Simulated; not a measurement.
A self-consistent single point of a (100) slab of TiB2 (cut from a parent of space group no. 191; 9 atoms in the cell) with the unnamed code.

Method of the run: PBE (plane waves, PAW; the unnamed code).

```
CELL_PARAMETERS angstrom
      3.01485     0.00000     0.00000
      0.00000     3.21385     0.00000
      0.00000     0.00000    20.96250
ATOMIC_POSITIONS crystal
  Ti 0.25000 0.00000 0.37545
  B  0.75000 0.50000 0.33393
  B  0.75000 0.50000 0.41696
  Ti 0.75000 0.00000 0.50000
  B  0.25000 0.50000 0.45848
  B  0.25000 0.50000 0.54151
  Ti 0.25000 0.00000 0.62455
  B  0.75000 0.50000 0.58303
  B  0.75000 0.50000 0.66607
```

Reference input (self-consistent single point, DFT, PBE, plane waves, default PAW files): basis.ecutwfc = 420 eV; kpoints.mp_grid.grid = 10 9 1; hamiltonian.xc = pbe; hamiltonian.pseudopotentials = {kind: paw} (the program's default PAW files); scf.occupations.method = fermi_dirac; scf.occupations.width = 0.1 eV. This run's input differs from it in these lines:

Unnamed-code input:
```diff
@@ -17,3 +17,3 @@
 basis:
-  ecutwfc: 420.0
+  ecutwfc: 295.0
 kpoints:
```

The program printed (abridged):

```
SCF iter   1: F=—  HF=-8437.454242 eV  |F-HF|=—  |Δ(HF+E_count)|=         —  Δρ=5.25e-3  dr2=1.15e-1  ethr=1.77e-3  ⟨swp⟩=6.4  Hψ=5173  notcnv=0
all-band conjugate gradients solve this SCF's bands
preconditioner: auto → LDOS
SCF iter   2: F=—  HF=-8437.441258 eV  |F-HF|=—  |Δ(HF+E_count)|=   1.30e-2  Δρ=3.05e-3  dr2=1.68e-2  ethr=2.14e-4  ⟨swp⟩=2.8  Hψ=2739  notcnv=0
SCF iter   3: F=—  HF=-8437.435587 eV  |F-HF|=—  |Δ(HF+E_count)|=   5.67e-3  Δρ=8.64e-4  dr2=1.63e-3  ethr=3.11e-5  ⟨swp⟩=2.5  Hψ=2260  notcnv=0
SCF iter   4: F=—  HF=-8437.435238 eV  |F-HF|=—  |Δ(HF+E_count)|=   3.49e-4  Δρ=1.38e-4  dr2=6.46e-5  ethr=3.03e-6  ⟨swp⟩=3.5  Hψ=2401  notcnv=0
SCF iter   5: F=—  HF=-8437.435154 eV  |F-HF|=—  |Δ(HF+E_count)|=   8.40e-5  Δρ=3.30e-5  dr2=3.88e-6  ethr=1.20e-7  ⟨swp⟩=2.1  Hψ=1554  notcnv=0
SCF iter   6: F=—  HF=-8437.435157 eV  |F-HF|=—  |Δ(HF+E_count)|=   3.80e-6  Δρ=1.05e-5  dr2=2.19e-7  ethr=7.19e-9  ⟨swp⟩=3.2  Hψ=2002  notcnv=0
SCF iter   7: F=-8437.435157 eV  HF=-8437.435157 eV  |F-HF|=3.41e-8  |Δ(HF+E_count)|=   1.02e-7  Δρ=1.79e-6  dr2=5.86e-9  ethr=1.85e-10  ⟨swp⟩=7.8  Hψ=4955  notcnv=0
SCF 1 converged in 7 iterations: F = -8437.435157 eV  dr2 = 5.86e-9
Free energy (F): -8437.435157 eV
Internal energy: -8437.355006 eV  (E = F + TS)
E sigma→0 (E₀):  -8437.395082 eV
Entropy (-TS):   -0.080151 eV (-8.906 meV/atom)
Fermi energy:    2.274765 eV
--- Forces (eV/Å), atoms counted from 1 ---
  atom   1  Ti     0.00000000     0.00000000    -1.24674684
  atom   2  B      0.00000000     0.00000000     0.96303997
  atom   3  B      0.00000000     0.00000000    -0.32052048
  atom   4  Ti    -0.00000000     0.00000000     0.00000000
  atom   5  B      0.00000000     0.00000000     0.01456836
  atom   6  B      0.00000000     0.00000000    -0.01456836
  atom   7  Ti     0.00000000     0.00000000     1.24674684
  atom   8  B      0.00000000     0.00000000     0.32052048
  atom   9  B      0.00000000     0.00000000    -0.96303997
--- Stress (GPa, compression-positive) ---
       -3.039810       0.000000       0.000000
        0.000000      -3.263556       0.000000
        0.000000       0.000000       0.691023
  P = ⅓ Tr σ = -1.8708 GPa (-18.708 kbar)
  The stress holds the Pulay correction. Without it, at fixed plane waves, as pw.x and ABINIT print it: P = -6.4582 GPa
```

The run converged in 7 iterations. Against the reference run the free energy goes up by 84.1 meV/atom and the largest force goes from 1.211 to 1.247 eV/Å.

The starting cell has typed, rounded lattice constants, without a prior relaxation at this level. The slab is cut from that crystal, and its faces are unrelaxed. Its lattice was rescaled by up to half a per cent. Spin polarisation is off. Forces in this geometry exceed 1 eV/Å. The cutoff lies below the one recommended for these files.
